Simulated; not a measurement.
A user runs the unnamed code on BaGaSiH (P3m1, 4 atoms in the cell) and asks whether the run is sound. The aim is a self-consistent single point with DFT, PBEsol, plane waves, default PAW files made with PBE.

Input:

Unnamed-code input:
```yaml
crystal:
  lattice:
    - [4.301500, 0.000000, 0.000000]
    - [-2.150750, 3.725208, 0.000000]
    - [0.000000, 0.000000, 5.270300]
  atoms:
    - { symbol: Ba, position: [0.000000, 0.000000, 0.000000] }
    - { symbol: H, position: [0.666667, 0.333333, 0.875900] }
    - { symbol: Si, position: [0.333333, 0.666667, 0.455500] }
    - { symbol: Ga, position: [0.666667, 0.333333, 0.542300] }
basis:
  ecutwfc: 40
kpoints:
  mp_grid:
    grid: [7, 7, 5]
hamiltonian:
  xc: pbesol
  pseudopotentials:
    kind: paw
scf:
  occupations:
    method: cold
    width: 0.2 eV
output:
  forces: true
  eigenvalues: true
  stress: true
```

Output, abridged:

```
   [... lines left out ...]
Bands: 18, of which v1, the nominal top of the filled ones, is band 14 counted from 1 (13 counted from 0)
Symmetry: 6 space group operations
Space group: P3m1 (ITA 156), of the structure as read, at distance tolerance 4.4e-5 Å
k-points: 32 of 245 (time reversal used)
PAW frozen core: Ba, regenerated for the run's functional, and the local potential with it
PAW frozen core: Si, regenerated for the run's functional, and the local potential with it
PAW frozen core: Ga, regenerated for the run's functional, and the local potential with it
Initial density: superposition of atomic densities (neutral atoms: chi_scale 0, normalization atom), corrected by the library's trained network
Initial wavefunctions: pseudopotential atomic-orbital guess
Eigensolver: davidson
Functional: x = pbesol(κ = 0.804, μ = 0.12345679012345678), c = pbesol(β = 0.046)
SCF iter   1: F=—  HF=-9950.938182 eV  |F-HF|=—  |Δ(HF+E_count)|=         —  Δρ=1.18e0  dr2=1.04e3  ethr=1.77e-3  ⟨swp⟩=1.0  Hψ=1557  notcnv=0
all-band conjugate gradients solve this SCF's bands
preconditioner: auto → LDOS
SCF iter   2: F=—  HF=-9311.728440 eV  |F-HF|=—  |Δ(HF+E_count)|=    6.39e2  S|Δr|=    0.00e0  Δρ=1.08e-1  dr2=2.77e1  ethr=1.77e-3  ⟨swp⟩=5.5  Hψ=3603  notcnv=0  defer=2
   [... lines left out ...]
SCF iter   9: F=—  HF=-9302.541472 eV  |F-HF|=—  |Δ(HF+E_count)|=   1.11e-6  S|Δr|=    0.00e0  Δρ=1.47e-4  dr2=4.22e-5  ethr=1.20e-8  ⟨swp⟩=1.1  Hψ=580  notcnv=0  defer=2
SCF iter  10: F=—  HF=-9302.541464 eV  |F-HF|=—  |Δ(HF+E_count)|=   8.09e-6  S|Δr|=    0.00e0  Δρ=6.88e-5  dr2=9.09e-6  ethr=1.20e-8  ⟨swp⟩=2.5  Hψ=1010  notcnv=0  defer=2
SCF iter  11: F=-9302.541461 eV  HF=-9302.541461 eV  |F-HF|=3.99e-8  |Δ(HF+E_count)|=   2.24e-6  S|Δr|=    0.00e0  Δρ=5.62e-6  dr2=6.63e-8  ethr=3.57e-10  ⟨swp⟩=7.5  Hψ=3544  notcnv=0
SCF 1 converged in 11 iterations: F = -9302.541461 eV  dr2 = 6.63e-8
Stability not checked (fill_not_monotonic)
Free energy (F): -9302.541461 eV
Internal energy: -9302.543971 eV  (E = F + TS)
E sigma→0 (E₀):  -9302.542298 eV
Entropy (-TS):   0.002510 eV (0.628 meV/atom)
Fermi energy:    10.349982 eV
--- Forces (eV/Å), atoms counted from 1 ---
  atom   1  Ba    -0.00000000    -0.00000000    -5.05281603
  atom   2  H     -0.00000000     0.00000000    -2.33362526
  atom   3  Si     0.00000000     0.00000000     4.90758639
  atom   4  Ga     0.00000000    -0.00000000     2.46782937
--- Stress (GPa, compression-positive) ---
     -115.450113       0.000000      -0.000000
        0.000000    -115.450113      -0.000000
       -0.000000       0.000000    -114.647973
  P = ⅓ Tr σ = -115.1827 GPa (-1151.827 kbar)
  The stress holds the Pulay correction. Without it, at fixed plane waves, as pw.x and ABINIT print it: P = -925.1994 GPa
```

Task: Is anything amiss in this input, and did it matter?

Result: The run is not sound. The fault is this: a cutoff meant in Ry typed as a bare number, read as eV. A bare number is read in the key's own unit, and eV, Ry (13.6 eV) and Ha (27.2 eV) lie far apart, so the setting ends up far from the one that was meant. To fix it, convert the value to the unit that the key expects. The run converged in 11 iterations without an error; against the sound input the free energy goes up by 236 eV/atom, the pressure goes from -2.64 to -115.2 GPa, the largest force goes from 0.018 to 5.053 eV/Å and no clean gap remains on the mesh (levels overlap or are partly filled), against 0.75 eV before. At a fixed set of plane waves, without the program's Pulay estimate, the pressure is -925.20 GPa against -2.68 GPa.

An input that runs soundly differs in these lines (not the only fix; some lines may just follow from the change or write a value another way):
```diff
-  ecutwfc: 40
+  ecutwfc: 420.0 eV
```

With that input, the run converged in 9 iterations: free energy E − TS (on the zero of these files) -10244.8175 eV; top of the valence band (on the code's own zero) 7.56 eV; gap on the k-point mesh 0.75 eV; pressure -2.64 GPa; largest force (vector length) 0.018 eV/Å (DFT, PBEsol, plane waves, default PAW files made with PBE).

On the sound input: the starting cell comes from a database of published, mostly measured structures (it also holds non-ambient and calculated ones), without a prior relaxation at this level. The unnamed code's pressure includes its estimate of the finite-basis (Pulay) stress.
